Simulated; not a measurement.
**The (320) surface of fcc Ir in its 1x1 cell, outermost plane spacing 0.54 Å in the ideal cut**

Level of theory: PBE (plane waves to 420 eV, PAW).

Slab: 20 atoms, 10.2 Å thick at the start (thin: gaps and levels are the slab's own); k 10x6x1, smearing 0.1 eV, dipole-corrected; all atoms relaxed; held to the part of the start's symmetry that mesh and held atoms allow; no spin, no spin-orbit, no U.

| Property | Value |
|---|---|
| surface energy (mean of both faces) | 2.98 J/m² |
| surface energy before relaxation | 3.20 J/m² |
| work function of the top face | 4.92 eV |
| energy released by relaxation | 0.74 eV |
| cost | about 30 core-minutes (a rough figure) |
